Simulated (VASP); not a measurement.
## LiF: energy against strain

LiF (rock salt, Fm-3m, 8.338 Å³/atom and stress up to 0.15 GPa in the relaxed cell, cube axes along x, y and z) under a strain ε along a cube axis (axis z), the other axes held. PBE in VASP (plane waves, PAW), 600 eV, 14×14×14 Γ-centred mesh, Gaussian smearing 0.05 eV; ions are relaxed, or left where forces stay under 0.02 eV/Å, within the symmetry of each cell.

The cell was relaxed on the computed stress, which at a finite cutoff carries a Pulay error. It is therefore slightly smaller than the cell of least energy, and the energy has a slope at zero strain.

Here s stands for strain and y for E less E0.

| strain (%) | E less E0 (meV/atom) |
|---|---|
| -1.50 | 1.23 |
| -1.00 | 0.66 |
| -0.50 | 0.25 |
| 0.00 | 0.00 |
| 0.50 | -0.09 |
| 1.00 | -0.04 |
| 1.50 | 0.15 |
| 3.00 | ? |

**Question.** Using a parabola, estimate the missing y at s = 3.00 from the other rows, showing the fit.

**Answer.** Least squares gives y = 0.003 - 0.3557·s + 0.3057·s². Residuals (row less fit): 0.006, -0.004, -0.007, -0.003, 0.008, 0.007, -0.007; standard error 0.008 (degrees of freedom: 4). Twice the quadratic coefficient over the volume, 2 × 0.3057 meV × 10⁴ × 0.1602 / 8.338 Å³, is the elastic constant C11 = 117 ± 1 GPa (± standard error of the fit, which holds the terms cut off). At the withheld row, y = 0.003 - 0.3557 × 3.0 + 0.3057 × 3.0² = 1.687 meV/atom. The calculation gives 1.42 meV/atom, 0.267 meV/atom below the prediction (17.7 % of the range of y in the table). The row lies outside the fitted rows, so this is an extrapolation. From the scatter of the fitted rows alone, a prediction at this place has a standard error of 0.032 meV/atom, so the miss is 8.3 times that.

A polynomial of degree 3 through the 12 other runs of the series gives 1.41 there, so most of the miss is curvature that the fit leaves out. Rows are the converged runs of the series near zero and its far end, less any whose ions stayed unrelaxed beside relaxed ones; series whose fitted rows scatter by over a few per cent of the range, as at a crossing or softening among them, aren't shown in this form. Most that stay on the fit to the last digits aren't either.
